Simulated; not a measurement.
Base system: MoSe$_{2}$ in the 2H-MoS2 type structure (space group P6_3/mmc, No. 194; layered, stacked along the Cartesian z axis).

```
CELL_PARAMETERS angstrom
      3.30492     0.00000     0.00000
     -1.65246     2.86214     0.00000
      0.00000     0.00000    13.09141
ATOMIC_POSITIONS crystal
  Mo 0.33333 0.66667 0.25000
  Mo 0.66667 0.33333 0.75000
  Se 0.33333 0.66667 0.62343
  Se 0.66667 0.33333 0.12343
  Se 0.66667 0.33333 0.37657
  Se 0.33333 0.66667 0.87657
```

All numbers come from plane-wave PAW DFT at the r2SCAN+rVV10 level (unnamed code 500 eV), no spin-orbit coupling, earlier PAW set.

Base values:

```
Quantity              Result
-------------------  -------
Lattice parameter a  3.305 Å
Band gap             0.98 eV
```

One thing is altered: the layers are restacked (two layers a cell, second turned by 180° and shifted by a/√3 the other way, start P6_3/mmc; a/√3 is a third of the long diagonal of a hexagonal layer's cell, and shifts in brackets are in units of the in-plane vectors) and relaxed.

Starting cell:

```
CELL_PARAMETERS angstrom
     -1.65246    -2.86214     0.00000
     -1.65246     2.86214     0.00000
      0.00000     0.00000   -13.09141
ATOMIC_POSITIONS crystal
  Se 0.66667 0.33333 0.00000
  Mo 0.33333 0.66667 0.87343
  Se 0.66667 0.33333 0.74686
  Se 0.00000 0.00000 0.50000
  Mo 0.33333 0.66667 0.37343
  Se 0.00000 0.00000 0.24686
```

### Question
What does the calculation give for the lattice parameter a and band gap after the change?

### Answer
The lattice parameter a grows by 0.004 Å to 3.309 Å; the band gap grows by 0.08 eV to 1.06 eV.

Whether these cells are dynamically stable was not tested.
